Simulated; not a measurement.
Defect calculation: Se on the Sn site (broken-bond start) in orthorhombic SnSe

Computed with PBE-D3(BJ), PAW (plane waves to 420 eV). A supercell of 72 sites (1×3×3 repeats of a cell of 8 atoms) was used; the energies come from a 2×2×2 shifted sampling of its zone. Sites at the start: the Sn site; started 0.95 Å off site, one bond broken. Finite-size correction: monopole term and site-potential alignment. Dielectric constants: PBE linear response of the host. Host gap at this level: 0.42 eV. A cell of this size leaves errors of a few tenths of an eV. Levels are measured in PBE's own, too narrow, gap. Spin–orbit coupling is left out, which matters for these heavy elements. Each state is the lowest found from its start.

Formation energies E_f are given with the Fermi level at the valence-band maximum. Chemical conditions: Se-rich (Δμ(Se) = 0.00 eV, Δμ(Sn) = -0.92 eV; only phases computed here count, gases as isolated molecules at 0 K); Sn-rich (Δμ(Se) = -0.92 eV, Δμ(Sn) = 0.00 eV; only phases computed here count, gases as isolated molecules at 0 K). Reference phases: Se: trigonal Se, Sn: beta tin.

In at least one state atoms left their starting sites on relaxation (a large move, or an atom on the emptied site), so the name describes the start.

Charges with a result: +1, 0. Others weren't obtained, and one of them could lie lower, also by skipping a charge.

```csv
charge,moment (μB),largest move off a lattice site (Å),image correction with alignment (eV),"E_f, Se-rich (eV)","E_f, Sn-rich (eV)"
+1†,1.0,1.06,-0.01,–,–
0†,not spin-polarised,1.41,0.00,1.40,3.24
```

† Not settled in this cell, so no level is given: charge +1: carriers not clearly localised, level within 0.1 eV of a band edge or past it; charge 0: a level filled in part, carriers not clearly localised.

Not the lowest form: the same atoms on another site or from another start ended lower, by 0.33 eV at charge +1; by 0.32 eV at charge 0.

No usable result was obtained for charge −1.

Flagged in the runs: a host whose relaxation on this sampling wasn't shown to rest.
